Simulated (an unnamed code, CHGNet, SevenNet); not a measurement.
# CsCl-type CsBr, formation enthalpy

Reference value: -2.101 ± 0.004 eV/atom (measured, 298 K, copied from a table, unchecked, not corrected to a static lattice; as tabulated in Wang et al. (2021), doi:10.1038/s41598-021-94550-5).

```csv
level (code),value (eV/atom),difference (eV/atom)
CHGNet 0.3.0 (CHGNet),-2.043,+0.058
CHGNet-r²SCAN (CHGNet),-2.048,+0.053
SevenNet-0 (SevenNet),-1.769,+0.332
LDA (unnamed code),-1.837,+0.264
PBE (unnamed code),-1.769,+0.332
PBEsol (unnamed code),-1.782,+0.319
r²SCAN (unnamed code),-2.027,+0.074
HSE06 (unnamed code),-1.903,+0.198
PBE0 (unnamed code),-1.935,+0.166
```

Leaving aside CHGNet 0.3.0, CHGNet-r²SCAN, SevenNet-0, which can be fitted to such values or carry a doubt: Of these levels r²SCAN (+0.074 eV/atom) comes nearest. PBE (+0.332 eV/atom) misses by most. Every level misses the reference by more than 0.05 eV/atom. All 6 levels lie above the reference.

The reference has no zero-point or thermal correction, while the calculations are for a static lattice, so the differences are not the levels' errors alone.  Density-functional levels without +SOC have no spin–orbit coupling, which shifts binding energies of heavy elements. CHGNet 0.3.0: the energies of CHGNet 0.3.0 hold corrections fitted to measured formation enthalpies. CHGNet 0.3.0, CHGNet-r²SCAN, SevenNet-0, LDA, PBE, PBEsol, r²SCAN, HSE06, PBE0: an element's reference phase differs from the standard state of thermochemical tables. HSE06, PBE0: hybrids on metals are sensitive to the k mesh and can open a false gap. Values are at the level's own equilibrium cell; PBE0 at the r²SCAN cell. The unnamed code's density-functional and Hartree–Fock values are scalar-relativistic unless marked +SOC, with PAW data made under PBE.

Machine-learned potentials (CHGNet 0.3.0, CHGNet-r²SCAN, SevenNet-0) are trained on DFT data, which may include these solids.

Differences are worked out from the printed values.

The unnamed code is a first-principles code.
